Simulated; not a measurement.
A 85-atom cell of Ru interstitial in beta Si3N4, charge +1, off equilibrium (a step of a relaxation). Computed with PBE, PAW (plane waves to 420 eV). 2×2×2 shifted k-points, spin-polarised from a moment of 1 μB. The relaxation began from host sites, with small random moves. Other starts of this defect can end lower.

```
85
Lattice="7.664 0.000 0.000 0.000 13.274 0.000 0.000 0.000 8.780" Properties=species:S:1:pos:R:3 pbc="T T T"
Si     0.177     2.716     0.739
Si     1.388     5.478     0.730
Si     1.616     8.171     2.187
Si     2.229    11.735     0.710
Si     2.400     1.137     2.210
Si     3.602     3.943     2.191
Si     4.054     9.329     0.724
Si     5.208    12.102     0.726
Si     5.418     1.501     2.220
Si     6.050     5.108     0.725
Si     6.280     7.797     2.188
Si     7.468    10.604     2.182
N     -0.008     4.431     0.728
N      0.005     8.849     2.180
N      1.021     2.215     2.187
N      1.434    11.272     2.198
N      1.418     6.436     2.195
N      2.341     0.223     0.724
N      2.451     8.630     0.727
N      2.788     4.447     0.725
N      3.808     2.213     2.185
N      3.858    11.069     0.716
N      4.874     8.845     2.184
N      5.204     4.652     2.196
N      5.239    13.094     2.171
N      6.237     6.845     0.728
N      6.255     2.009     0.734
N      6.721    11.160     0.716
Si     0.201     2.704     3.674
Si     1.387     5.483     3.654
Si     1.613     8.175     5.115
Si     2.244    11.734     3.653
Si     2.432     1.161     5.126
Si     3.607     3.954     5.114
Si     4.063     9.326     3.654
Si     5.220    12.115     3.668
Si     5.420     1.550     5.115
Si     6.049     5.104     3.652
Si     6.277     7.798     5.115
Si     7.457    10.579     5.114
N     -0.015     4.434     3.657
N      0.009     8.848     5.113
N      1.008     2.182     5.123
N      1.394    11.288     5.115
N      1.422     6.428     5.123
N      2.408     0.198     3.659
N      2.454     8.630     3.656
N      2.791     4.444     3.660
N      3.810     2.221     5.120
N      3.843    11.062     3.657
N      4.874     8.834     5.113
N      5.203     4.652     5.117
N      5.249    13.076     5.118
N      6.243     6.843     3.654
N      6.271     1.993     3.666
N      6.646    11.103     3.660
Si     0.204     2.677     6.553
Si     1.378     5.474     6.579
Si     1.609     8.165     8.042
Si     2.217    11.705     6.565
Si     2.474     1.147     8.039
Si     3.603     3.952     8.049
Si     4.051     9.328     6.581
Si     5.259    12.120     6.546
Si     5.418     1.603     8.051
Si     6.061     5.106     6.582
Si     6.285     7.798     8.039
Si     7.472    10.593     8.009
N     -0.006     4.423     6.596
N      0.005     8.852     8.047
N      0.946     2.115     8.035
N      1.420    11.270     8.009
N      1.420     6.436     8.042
N      2.445     0.223     6.577
N      2.457     8.631     6.585
N      2.785     4.436     6.585
N      3.806     2.212     8.053
N      3.849    11.059     6.588
N      4.880     8.837     8.048
N      5.209     4.640     8.049
N      5.302    13.079     8.075
N      6.242     6.839     6.585
N      6.277     2.009     6.558
N      6.659    11.085     6.543
Ru     0.017     0.021    -0.046
```

Which atoms (counted from 1) feel the largest forces, and how much energy is released by the end of this relaxation?


| atom | Fx | Fy | Fz | size (eV/Å) |
|---|---|---|---|---|
| Si60 | 1.53 | 1.17 | -0.81 | 2.09 |
| N25 | -0.27 | -1.64 | 0.55 | 1.75 |
| Si12 | 0.69 | -0.88 | 1.30 | 1.71 |
| Si9 | -0.22 | 1.66 | -0.10 | 1.68 |
| Si5 | 0.39 | 1.55 | 0.48 | 1.67 |
Relaxation lowers the energy by 0.62 eV.
